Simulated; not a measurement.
# GeSb2Te4 under a change: two layers a cell, second shifted by a/√3 one way, start P-3m1

Consider GeSb₂Te₄ (space group R-3m, No. 166; a = 4.2480 Å, c = 40.1920 Å (hexagonal axes)).

Modification: the layers are restacked (two layers a cell, second shifted by a/√3 one way, start P-3m1; a/√3 is a third of the long diagonal of a hexagonal layer's cell, and shifts in brackets are in units of the in-plane vectors) and relaxed.

Level of theory: plane-wave PAW DFT at the PBE-D3(BJ) level (unnamed code 420 eV), no spin-orbit coupling. Settings: 9×9×2 k-points, 0.05 eV Fermi–Dirac smearing, for the changed cell.

- Volume per atom = 30.17 Å³ (base 29.91 Å³)
- Density = 6.50 g/cm³ (base 6.56 g/cm³)
- Shortest interatomic distance = 2.962 Å (base 2.965 Å)
- Energy relative to the base (σ→0) = 0.00 eV/atom (to 0.01 eV only: unlike meshes or grids)
- Band gap = 0.20 eV (base 0.10 eV)
- Gap character (in this cell's own zone, which can be folded) = indirect, Γ → K–Γ (75 % along)

Final structure:

```yaml
crystal:
  lattice:
    - [4.23597, 0.00000, 0.00000]
    - [-2.11798, 3.66846, 0.00000]
    - [0.00000, 0.00000, 27.18047]
  atoms:
    - { symbol: Te, position: [0.66667, 0.33333, 0.04875] }
    - { symbol: Sb, position: [0.00000, 0.00000, 0.11233] }
    - { symbol: Te, position: [0.33333, 0.66667, 0.18577] }
    - { symbol: Ge, position: [0.66667, 0.33333, 0.24743] }
    - { symbol: Te, position: [0.00000, 0.00000, 0.30888] }
    - { symbol: Sb, position: [0.33333, 0.66667, 0.38229] }
    - { symbol: Te, position: [0.66667, 0.33333, 0.44569] }
    - { symbol: Te, position: [0.33333, 0.66667, 0.55431] }
    - { symbol: Sb, position: [0.66667, 0.33333, 0.61771] }
    - { symbol: Te, position: [0.00000, 0.00000, 0.69112] }
    - { symbol: Ge, position: [0.33333, 0.66667, 0.75257] }
    - { symbol: Te, position: [0.66667, 0.33333, 0.81423] }
    - { symbol: Sb, position: [0.00000, 0.00000, 0.88767] }
    - { symbol: Te, position: [0.33333, 0.66667, 0.95125] }
```

Cost of the whole job for the changed cell (relaxation, final SCF and bands): roughly 11 core-minutes.

With Sb and Te present, leaving out spin-orbit coupling can change the band edges. Whether these cells are dynamically stable was not tested. The D3 term's C6 switches between coordination references near this geometry, which can add small steps to energies. The zero or small gap of GeSb2Te4 can change with the level of theory. Labels are those of the standard path for the cell's own space group.
